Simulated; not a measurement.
## PBE against r2SCAN: GaCuSe2, tensor shear ε_xy = −3.86 %

Base system: GaCuSe₂ in the chalcopyrite structure (space group I-42d, No. 122; a = 5.672 Å, c = 11.263 Å). Axes: x, y, z lie along a, b, c of the conventional cell.

(Cell as relaxed with PBE.)

Levels (PAW, earlier PAW set): PBE (420 eV, scalar-relativistic without spin-orbit coupling); r2SCAN (500 eV, spin-orbit coupling left out).

Each level relaxes its own structure.

| base | PBE | r2SCAN |
|---|---|---|
| volume per atom | 22.65 Å³ | 21.81 Å³ |
| lattice parameter a | 5.672 Å | 5.608 Å |
| band gap | zero | 0.57 eV |

Modification: a pure shear with ε_xy = ε_yx = -0.0386; the atoms relax in the strained cell.

```tsv
quantity	PBE	r2SCAN
pressure (mean of the normal stresses, compression positive)	0.1 GPa	___
energy relative to the base (free energy F)	+17 meV/atom	___
shortest interatomic distance	2.415 Å	___
largest internal atomic displacement	0.048 Å	___
```

Task: Given the PBE results, estimate those of r2SCAN.

Result: 
- pressure (mean of the normal stresses, compression positive), r2SCAN: 0.1 GPa
- energy relative to the base (free energy F), r2SCAN: +18 meV/atom
- shortest interatomic distance, r2SCAN: 2.395 Å
- largest internal atomic displacement, r2SCAN: 0.052 Å

PBE's energy relative to the base lies 1.4 meV/atom below r2SCAN's; PBE's shortest interatomic distance lies 0.0193 Å above r2SCAN's (0.8 %); the two agree on the pressure. Neither level is exact; r2SCAN is the comparison here, not a measurement.

Whether these cells are dynamically stable was not tested. All final runs are without spin polarisation. The zero or small gap of GaCuSe2 can change with the level of theory.
